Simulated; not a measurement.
Lattice constant a of rock-salt alkali halides: LDA against PBE

unnamed code (plane waves, PAW); cells keep the symmetry of their structure type. The program is a plane-wave DFT code; potentials: the later of its two PAW sets. Static lattice, each level relaxed to under 0.1 GPa.

Here x stands for PBE a and y for LDA less PBE.

| solid | PBE a (Å) | LDA less PBE (Å) |
|---|---|---|
| LiF | 4.068 | -0.159 |
| NaF | 4.701 | -0.198 |
| LiBr | 5.511 | -0.201 |
| NaI | 6.528 | -0.269 |
| KBr | 6.706 | -0.334 |
| RbBr | 7.018 | ? |

The 5 complete rows are fitted with a straight line, y against x. With u = x - 5.5, the rows have u = -1.4320, -0.7990, 0.0110, 1.0280, 1.2060. Means: u 0.0028000, y -0.2322. About the means, the sum of products is -0.29241 and the sum of squares of u is 5.2003; the slope is their ratio. Least squares gives y = -0.2320 - 0.05623·u. Residuals (row less fit): -0.0075, -0.0109, 0.0316, 0.0208, -0.0342; standard error 0.0304 (degrees of freedom: 3). The slope is -0.0562 with a standard error of 0.013.

Question: Estimate the missing y (x = 7.018); what did the run itself give?

Answer: u = 1.5180, so y = -0.2320 - 0.05623 × 1.5180 = -0.3174 Å. The calculation gives -0.350 Å, 0.0326 Å below the prediction (17.1 % of the range of y in the table). The row lies outside the fitted rows, so this is an extrapolation. From the scatter of the fitted rows alone, a prediction at this place has a standard error of 0.0390 Å, so the miss is 0.8 times that.

The rows are a random draw from the solids of this series computed here; series whose standard error about the line passes 12 to 30 % of the range of y, or with no trend, aren't shown in this form.
